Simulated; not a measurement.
# ZrSe2, response to strain

Consider ZrSe$_{2}$ in the CdI2 type structure (space group P-3m1, No. 164; layered, stacked along the Cartesian z axis; relaxed with 0.1 eV smearing).

```yaml
crystal:
  lattice:
    - [3.65997, 0.00000, 0.00000]
    - [-1.82999, 3.16963, 0.00000]
    - [0.00000, 0.00000, 5.84091]
  atoms:
    - { symbol: Zr, position: [0.00000, 0.00000, 0.00000] }
    - { symbol: Se, position: [0.33333, 0.66667, 0.27538] }
    - { symbol: Se, position: [0.66667, 0.33333, 0.72462] }
```

Cartesian axes are those of the cell as printed.

Strains are applied to the cell and any free atomic positions relax; under biaxial strain the out-of-plane vector relaxes too.

Level of theory: PBEsol-D3(BJ) (plane waves to 420 eV, PAW, spin-orbit coupling left out), earlier PAW set.

Notes on the quantities. energy relative to the base: free energy F; pressure: mean of the normal stresses, compression positive.

```csv
variant,energy relative to the base,pressure,space group
base,0 meV/atom,0.0 GPa,P-3m1 (No. 164)
"biaxial strain +2.27 %, plane normal [001], relaxed out of plane",–,-1.9 GPa,P-3m1 (No. 164)
isotropic strain −3.65 %,+47 meV/atom,7.2 GPa,P-3m1 (No. 164)
isotropic strain +1.22 %,+4.2 meV/atom,-1.6 GPa,P-3m1 (No. 164)
uniaxial strain ε_xx = −0.69 %,+0.4 meV/atom,0.4 GPa,C2/m (No. 12)
uniaxial strain ε_yy = −0.65 %,+0.3 meV/atom,0.3 GPa,C2/m (No. 12)
```

No phonon test of stability was made. All final runs are without spin polarisation.

The program is a quantum-chemistry and plane-wave code.
